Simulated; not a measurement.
Impurities on the Si site of silicon. The bounds on chemical potentials count only the phases computed here; "not settled" covers levels within 0.1 eV of a band edge and carriers that are partly localised. "Not spin-polarised" says how the neutral state was run: for Mg and Cd, which leave two holes, a triplet wasn't tried and could lie lower.

Calculation: PBE, PAW (plane waves to 420 eV). Cell and caveats: 64-site cell; 2×2×2 shifted k-points; host gap 0.61 eV; charged states image-corrected; no spin–orbit coupling; energies good to tenths of an eV.

| impurity | neighbours in the neutral state (Å) | moment (μB) | E_f of the neutral state (eV; limit and bounding phases) | levels above the VBM (eV) |
|---|---|---|---|---|
| Mg | Si 2.56, Si 2.56, Si 2.56, Si 2.56 | not spin-polarised | – | not settled |
| Cd | Si 2.53, Si 2.53, Si 2.53, Si 2.53 | not spin-polarised | – | not settled |
| Tl | Si 2.54, Si 2.54, Si 2.56, Si 2.60 | 1.0 | – | not settled |
| Bi | Si 2.65, Si 2.65, Si 2.65, Si 2.65 | 0.9 | 1.78 (elements) | shallow donor |
| Pb | Si 2.59, Si 2.59, Si 2.59, Si 2.59 | not spin-polarised | 1.50 (elements) | neutral state alone run |
| C | Si 2.03, Si 2.03, Si 2.03, Si 2.03 | not spin-polarised | 2.02 (6H silicon carbide) | neutral state alone run |
| As | Si 2.45, Si 2.45, Si 2.46, Si 2.46 | fractional | – | shallow donor |

Deep levels: none settled (the undecided impurities may have some). Shallow donors: Bi, As. Shallow acceptors: none. No level in the gap: none. Not decided here: Mg, Cd, Tl, Pb, C.
